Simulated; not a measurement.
**Li: uniaxial strain ε_yy = +0.69 %**

The parent structure is Li in the bcc (W type) structure (space group Im-3m, No. 229; a = 3.477 Å; relaxed with 0.1 eV smearing). Axes: x, y, z lie along the cube axes.

Modification: uniaxial strain ε_yy = +0.69 %, all other strain components held at zero; the atoms relax in the strained cell.

Method: r2SCAN/PAW, scalar-relativistic without spin-orbit coupling. Γ-centred 27×27×27 mesh, Fermi–Dirac width 0.1 eV.

| quantity | base | changed | shift |
|---|---|---|---|
| volume per atom | 21.03 Å³ | 21.17 Å³ | +0.145 Å³ |
| space group | Im-3m (No. 229) | I4/mmm (No. 139) | – |
| energy relative to the base (free energy F) | 0 meV/atom | 0.0 meV/atom | 0.0 meV/atom |
| pressure (mean of the normal stresses, compression positive) | 0.0 GPa | -0.1 GPa | -0.1 GPa |
| band gap | zero | zero | – |
| stress (xx, yy, zz, yz, xz, xy; compression positive) | – | (-0.1, -0.1, -0.1, 0.0, 0.0, 0.0) GPa | – |

Stability against distortions was not tested.
